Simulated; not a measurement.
The parent structure is SrHfO3 in the cubic perovskite structure (space group Pm-3m, No. 221; a = 4.106 Å).

Levels (PAW): PBEsol (420 eV, spin-orbit coupling left out); PBEsol+SOC (420 eV, noncollinear with spin-orbit coupling).

The geometry is relaxed with PBEsol.

PBEsol band gap: 3.72 eV
PBEsol pressure: -0.01 GPa

**Question.** What does PBEsol+SOC give at this geometry for the electron mass, band gap and pressure?

**Answer.** The electron mass (degenerate bands, along [100]) amounts to 0.33, 0.75 mₑ (at Γ); the band gap decreases by 0.08 eV (3.72 eV → 3.64 eV); the pressure decreases by 0.18 GPa, from -0.01 GPa to -0.19 GPa.

Single points use the geometry relaxed with PBEsol. Differences between runs with and without spin-orbit coupling are approximate. Spin-orbit coupling, missing from the scalar runs, can matter with Hf. Effective masses come from finite differences of ±0.01 Å⁻¹. No phonon test of stability was made. Many cubic perovskites are stable only at high temperature; tilts and polar distortions were not tested.
